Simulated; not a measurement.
The reference is MoTe2 in the 2H-MoS2 type structure (space group P6_3/mmc, No. 194; a = 3.497 Å, c = 13.697 Å; layered, stacked along the Cartesian z axis).

It is then changed as follows: a free-standing slab of 1 layer (3 atoms, 3 a layer) is cut normal to the stacking axis, with 15 Å of vacuum and the in-plane cell relaxed.

Levels (PAW, earlier PAW set): PBE-D3(BJ) (420 eV, scalar-relativistic without spin-orbit coupling); r2SCAN (500 eV, spin-orbit coupling left out); HSE06 (420 eV, scalar-relativistic without spin-orbit coupling); PBE+SOC (420 eV, noncollinear with spin-orbit coupling).

One geometry, relaxed with PBE-D3(BJ), under each level:

Notes on the quantities. electron mass: in plane; hole mass: in plane.

| level | band gap | lowest conduction level above the VBM at special points | electron mass | hole mass |
|---|---|---|---|---|
| PBE-D3(BJ) | 1.19 eV | K 1.19 eV; M 1.50 eV; Γ 3.20 eV | 0.60 mₑ (at K) | 0.71 mₑ (at K) |
| r2SCAN | 1.27 eV | K 1.27 eV; M 1.58 eV; Γ 3.32 eV | 0.59 mₑ (at K) | 0.67 mₑ (at K) |
| HSE06 | 1.63 eV | K 1.63 eV; M 1.98 eV; Γ 3.80 eV | – | – |
| PBE+SOC | 1.05 eV | K 1.05 eV; M 1.38 eV; Γ 2.73 eV | 0.54 mₑ (at K) | 0.64 mₑ (at K) |

Single points use the geometry relaxed with PBE-D3(BJ). HSE06 gaps are upper bounds (no full band path). The spin-orbit shifts are approximate. With Te present, leaving out spin-orbit coupling can change the band edges. Effective masses come from finite differences of ±0.01 Å⁻¹. Stability against distortions was not tested. The D3 term's C6 switches between coordination references near this geometry, which can add small steps to energies. k-point labels follow each cell's own Brillouin zone.
